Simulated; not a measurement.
A 47-atom cell of Ru vacancy + W on the Ru site in hcp Ru, charge 0, off equilibrium (a step of a relaxation). Computed with PBE, PAW (plane waves to 420 eV). 4×4×4 shifted k-points, no spin polarisation. The relaxation began from host sites. No random moves were made, so the site's symmetry is held.

```
47
Lattice="8.164 0.000 0.000 0.000 9.427 0.000 0.000 0.000 8.586" Properties=species:S:1:pos:R:3 pbc="T T T"
Ru     0.000     3.143     3.220
Ru     1.361     0.786     3.220
W      1.361     3.928     1.073
Ru     0.000     1.571     5.366
Ru     0.000     3.143     7.513
Ru     1.361     0.786     7.513
Ru     1.361     3.928     5.366
Ru     0.000     6.284     1.073
Ru     0.000     7.856     3.220
Ru     1.361     5.500     3.220
Ru     1.361     8.641     1.073
Ru     0.000     6.284     5.366
Ru     0.000     7.856     7.513
Ru     1.361     5.500     7.513
Ru     1.361     8.641     5.366
Ru     2.721     1.571     1.073
Ru     2.721     3.143     3.220
Ru     4.082     0.786     3.220
Ru     4.082     3.928     1.073
Ru     2.721     1.571     5.366
Ru     2.721     3.143     7.513
Ru     4.082     0.786     7.513
Ru     4.082     3.928     5.366
Ru     2.721     6.284     1.073
Ru     2.721     7.856     3.220
Ru     4.082     5.500     3.220
Ru     4.082     8.641     1.073
Ru     2.721     6.284     5.366
Ru     2.721     7.856     7.513
Ru     4.082     5.500     7.513
Ru     4.082     8.641     5.366
Ru     5.443     1.571     1.073
Ru     5.443     3.143     3.220
Ru     6.803     0.786     3.220
Ru     6.803     3.928     1.073
Ru     5.443     1.571     5.366
Ru     5.443     3.143     7.513
Ru     6.803     0.786     7.513
Ru     6.803     3.928     5.366
Ru     5.443     6.284     1.073
Ru     5.443     7.856     3.220
Ru     6.803     5.500     3.220
Ru     6.803     8.641     1.073
Ru     5.443     6.284     5.366
Ru     5.443     7.856     7.513
Ru     6.803     5.500     7.513
Ru     6.803     8.641     5.366
```

### Question
Which atoms (counted from 1) feel the largest forces, and how much energy is released by the end of this relaxation?

### Answer

```tsv
atom	Fx	Fy	Fz	size (eV/Å)
Ru1	-0.15	-0.52	0.15	0.57
Ru5	-0.15	-0.52	-0.15	0.57
Ru6	-0.44	0.31	-0.05	0.54
Ru2	-0.44	0.31	0.05	0.54
```
Relaxation lowers the energy by 0.12 eV.
